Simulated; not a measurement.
Cell and atoms of molten Si$_{15}$B$_{15}$N$_{35}$: The frame is taken from the liquid, at a set temperature of 3300 K (mean kinetic temperature of the stretch 3512 K), run with the CHGNet potential and a short-range wall. N atoms were pushed apart under 1.9 Å during the dynamics, to hinder bonds among them. The volume is set by the preparation, not predicted. It is a model cell: composition and starting density were chosen by hand, and all elements were melted together. Levels lie close to the Fermi energy in this frame, and no moments were tried. The stretch lasted under a few ps.

```yaml
crystal:
  lattice:
    - [9.32322, 0.00000, 0.00000]
    - [0.00000, 9.32322, 0.00000]
    - [0.00000, 0.00000, 9.32322]
  atoms:
    - { symbol: Si, position: [0.04176, 0.70604, 0.81289] }
    - { symbol: Si, position: [0.18325, 0.12730, 0.39539] }
    - { symbol: Si, position: [0.84783, 0.19978, 0.87821] }
    - { symbol: Si, position: [0.83232, 0.20089, 0.39697] }
    - { symbol: Si, position: [0.74611, 0.51448, 0.30482] }
    - { symbol: Si, position: [0.48718, 0.43363, 0.14715] }
    - { symbol: Si, position: [0.23399, 0.05808, 0.06090] }
    - { symbol: Si, position: [0.70071, 0.03252, 0.49134] }
    - { symbol: Si, position: [0.49262, 0.52764, 0.46875] }
    - { symbol: Si, position: [0.31074, 0.54274, 0.90955] }
    - { symbol: Si, position: [0.42843, 0.89970, 0.38571] }
    - { symbol: Si, position: [0.73297, 0.91080, 0.71191] }
    - { symbol: Si, position: [0.77117, 0.69045, 0.49969] }
    - { symbol: Si, position: [0.49449, 0.22711, 0.28772] }
    - { symbol: Si, position: [0.75779, 0.79656, 0.13533] }
    - { symbol: B, position: [0.46558, 0.80900, 0.66931] }
    - { symbol: B, position: [0.73206, 0.27572, 0.19803] }
    - { symbol: B, position: [0.46720, 0.07220, 0.71887] }
    - { symbol: B, position: [0.25971, 0.70603, 0.36892] }
    - { symbol: B, position: [0.03675, 0.41255, 0.79702] }
    - { symbol: B, position: [0.24621, 0.31145, 0.96639] }
    - { symbol: B, position: [0.43367, 0.56169, 0.73220] }
    - { symbol: B, position: [0.81502, 0.01306, 0.96793] }
    - { symbol: B, position: [0.25013, 0.78236, 0.69440] }
    - { symbol: B, position: [0.01043, 0.27541, 0.08616] }
    - { symbol: B, position: [0.03126, 0.58825, 0.31242] }
    - { symbol: B, position: [0.46865, 0.84379, 0.97745] }
    - { symbol: B, position: [0.55851, 0.12299, 0.90482] }
    - { symbol: B, position: [0.00984, 0.94039, 0.76184] }
    - { symbol: B, position: [0.54485, 0.65815, 0.06846] }
    - { symbol: N, position: [0.43481, 0.06255, 0.86570] }
    - { symbol: N, position: [0.59558, 0.80030, 0.73514] }
    - { symbol: N, position: [0.58575, 0.80448, 0.05149] }
    - { symbol: N, position: [0.43911, 0.46176, 0.63037] }
    - { symbol: N, position: [0.70978, 0.11905, 0.93322] }
    - { symbol: N, position: [0.92280, 0.83814, 0.68138] }
    - { symbol: N, position: [0.29040, 0.11173, 0.27314] }
    - { symbol: N, position: [0.61463, 0.07070, 0.68374] }
    - { symbol: N, position: [0.18490, 0.42114, 0.83637] }
    - { symbol: N, position: [0.81494, 0.96230, 0.09124] }
    - { symbol: N, position: [0.84525, 0.28864, 0.11008] }
    - { symbol: N, position: [0.41269, 0.71708, 0.39727] }
    - { symbol: N, position: [0.90493, 0.34549, 0.78379] }
    - { symbol: N, position: [0.32011, 0.43539, 0.05645] }
    - { symbol: N, position: [0.35485, 0.93142, 0.03824] }
    - { symbol: N, position: [0.71502, 0.85619, 0.51775] }
    - { symbol: N, position: [0.41706, 0.93156, 0.57415] }
    - { symbol: N, position: [0.12427, 0.21851, 0.01694] }
    - { symbol: N, position: [0.59178, 0.26364, 0.12015] }
    - { symbol: N, position: [0.72941, 0.31177, 0.33566] }
    - { symbol: N, position: [0.17335, 0.96532, 0.50805] }
    - { symbol: N, position: [0.19031, 0.69597, 0.91629] }
    - { symbol: N, position: [0.63440, 0.55392, 0.14647] }
    - { symbol: N, position: [0.15955, 0.82527, 0.54782] }
    - { symbol: N, position: [0.36949, 0.70451, 0.65746] }
    - { symbol: N, position: [0.90377, 0.74928, 0.34755] }
    - { symbol: N, position: [0.93151, 0.47002, 0.29308] }
    - { symbol: N, position: [0.48461, 0.55522, 0.94262] }
    - { symbol: N, position: [0.00965, 0.17889, 0.40524] }
    - { symbol: N, position: [0.65706, 0.56015, 0.45065] }
    - { symbol: N, position: [0.15389, 0.67677, 0.29155] }
    - { symbol: N, position: [0.95410, 0.05539, 0.82733] }
    - { symbol: N, position: [0.43629, 0.42847, 0.32321] }
    - { symbol: N, position: [0.57148, 0.02396, 0.37063] }
    - { symbol: N, position: [0.16060, 0.87342, 0.80164] }
```

Method: PBE, scalar-relativistic without spin-orbit coupling (plane waves to 420 eV, PAW). Sampling: the zone centre alone; Fermi-Dirac width 0.1 eV; no spin polarisation. One k-point is coarse where levels lie close to the Fermi energy, as here: forces can move by some tenths of an eV/Å on a denser mesh.

Task: What static pressure (without the ions' kinetic part) does the frame have on this sampling and cutoff?

Result: 52.8 kbar

Task: List the forces that the calculation returns.

Result: 
```tsv
atom	Fx	Fy	Fz
Si1	-0.45	-0.80	-0.49
Si2	-7.25	-1.18	6.92
Si3	5.32	5.63	-3.42
Si4	8.56	-4.37	3.83
Si5	3.45	-1.28	-3.59
Si6	0.00	0.07	-3.01
Si7	0.63	-1.11	1.96
Si8	-2.37	-0.41	1.41
Si9	-6.61	-0.75	0.42
Si10	-4.59	1.83	1.91
Si11	1.25	1.81	2.99
Si12	0.34	-1.30	-0.97
Si13	3.76	3.16	-1.56
Si14	-0.60	-2.89	1.59
Si15	1.56	1.16	1.03
B16	2.00	4.55	-1.53
B17	-2.10	-0.98	-6.57
B18	1.42	-2.88	-3.21
B19	3.80	0.64	1.54
B20	-0.85	-0.55	0.29
B21	-1.81	5.13	0.48
B22	0.37	2.11	-2.43
B23	-0.06	0.20	-3.92
B24	-4.59	3.65	-0.41
B25	-6.37	0.58	1.81
B26	-2.84	1.86	-1.19
B27	-3.67	3.87	0.65
B28	3.18	0.01	1.48
B29	2.52	-2.56	-0.41
B30	2.27	-2.69	-3.19
N31	-1.03	3.41	-1.12
N32	0.46	-2.06	3.40
N33	1.78	-1.81	1.78
N34	1.72	-1.05	-0.82
N35	-5.74	-0.57	-1.23
N36	-1.76	-0.20	2.75
N37	6.31	-0.13	-6.66
N38	3.87	0.43	-3.57
N39	-0.20	-2.60	0.67
N40	1.56	-4.70	5.69
N41	9.28	-1.71	-5.02
N42	-1.16	-0.78	-1.45
N43	1.64	0.70	0.81
N44	-2.65	-6.03	1.08
N45	0.53	-2.83	1.00
N46	-0.10	1.43	0.44
N47	0.50	2.45	2.10
N48	1.71	-0.69	0.65
N49	-4.12	0.38	2.08
N50	-5.99	5.60	2.64
N51	-0.73	-4.57	0.15
N52	0.91	-2.59	1.50
N53	-0.06	0.49	1.66
N54	1.03	5.63	-2.21
N55	-2.01	-5.55	3.82
N56	-2.64	-2.90	0.76
N57	1.58	3.58	0.82
N58	3.43	3.41	-1.36
N59	0.27	0.03	-0.55
N60	4.45	1.65	1.78
N61	-3.43	-3.68	-1.41
N62	-3.78	2.84	3.33
N63	0.52	-3.42	0.68
N64	-2.79	3.18	-4.20
N65	0.37	0.15	-2.39
```
(forces in eV/Å)
